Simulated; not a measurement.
# Response to strain in GaSe

Take GaSe in the beta-GaS type structure (space group P6_3/mmc, No. 194; a = 3.754 Å, c = 16.118 Å; layered, stacked along the Cartesian z axis) as the base. Axes: x lies along a and z along c of the hexagonal cell.

Strains are applied to the cell and any free atomic positions relax; under biaxial strain the out-of-plane vector relaxes too.

Level of theory: r2SCAN+rVV10, no SOC.

Notes on the quantities. pressure: mean of the normal stresses, compression positive.

```csv
change,gap character,volume per atom,pressure
base,direct at Γ,24.58 Å³,0.00 GPa
"biaxial strain −2.04 %, plane normal [001], relaxed out of plane","indirect, Γ → M",23.85 Å³,1.87 GPa
isotropic strain +1.96 %,direct at Γ,26.06 Å³,-1.86 GPa
isotropic strain +2.81 %,direct at Γ,26.71 Å³,-2.50 GPa
uniaxial strain ε_xx = −1.60 %,"indirect, Γ → S",24.19 Å³,0.79 GPa
```

Stability against distortions was not tested. Labels are those of the standard path for the cell's own space group.
